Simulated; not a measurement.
The reference is InAs in the zinc blende structure (space group F-43m, No. 216; a = 6.186 Å). Axes: x, y, z lie along the cube axes.

The values are results of PBE, PAW, 420 eV (without spin-orbit coupling), not measurements.

Before the change:

| Property | Result |
|---|---|
| Shortest interatomic distance | 2.679 Å |
| Pressure | 0.0 GPa |

It is then changed as follows: biaxial strain +0.56 %, plane normal [001], relaxed out of plane (Cartesian); in-plane vectors clamped, the third vector and the atoms free.

Task: What does the calculation give for the shortest interatomic distance after the change?

Result: The shortest interatomic distance rises by 0.005 Å (2.679 Å → 2.684 Å).

Task: How does this affect the valley order?

Result: The valley order (the lowest conduction-band minima on the path, energy above the VBM, named in the base's zone) comes out as Γ 0.04 eV; L along [1-1-1] 0.81 eV.

Task: Predict the new energy relative to the base.

Result: The energy grows by 0.4 meV/atom.

Task: How does this affect the pressure?

Result: The pressure (mean of the normal stresses, compression positive) goes from zero to -0.2 GPa.

Stability against distortions was not tested. The final runs are not spin-polarised. Gaps under 0.05 eV, about the width of the smearing, are given as zero.
